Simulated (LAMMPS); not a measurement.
Consider a symmetric tilt boundary about [1-10] in V (bcc), boundary plane (112) of one grain on (-1-12) of the other (0 K).

Level of theory: classical force field (static), pair style eam/fs, file VFe_mm.eam.fs; code LAMMPS.

Starting crystal:

V has the cubic space group Im-3m (No. 229), the bcc (W type) structure, Pearson symbol cI2. Conventional cell: a = 3.0299 Å, b = 3.0299 Å, c = 3.0299 Å, α = 90.00°, β = 90.00°, γ = 90.00°. V on 2a is surrounded by 8 V at 2.624 Å and 6 V at 3.030 Å. (Neighbours: up to the widest gap in distance over summed covalent radii, below 1.35, at either atom.)

Q: Estimate the largest excess energy of an atom, the boundary energy (lowest found) for this model.

A: largest excess energy of an atom: 0.11 eV; boundary energy (lowest found): 0.316 J/m².
